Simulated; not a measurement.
## One structure in several materials: [001] wire, 2 by 2 atomic columns, bare {100} faces

Calculation: PBE (plane waves to 420 eV, PAW).

Model cells with vacuum, each cut from its own PBE crystal and relaxed in the symmetry of the start. Spin was allowed only where a name says so.

Scalar-relativistic, no spin-orbit coupling.

```json
[
 {"material": "AgCl (rock salt)", "gap (eV)": "1.72"},
 {"material": "LiH (rock salt)", "gap (eV)": "[?]"},
 {"material": "KBr (rock salt)", "gap (eV)": "4.54"},
 {"material": "LiCl (rock salt)", "gap (eV)": "6.02"},
 {"material": "CaO (rock salt)", "gap (eV)": "2.35"},
 {"material": "SrO (rock salt)", "gap (eV)": "[?]"},
 {"material": "LiF (rock salt)", "gap (eV)": "6.83"},
 {"material": "PbSe (rock salt)", "gap (eV)": "1.79"},
 {"material": "NaCl (rock salt)", "gap (eV)": "5.17"}
]
```

Question: What belongs in the gaps?

Answer: 
- LiH (rock salt), gap (eV): 3.09
- SrO (rock salt), gap (eV): 1.83
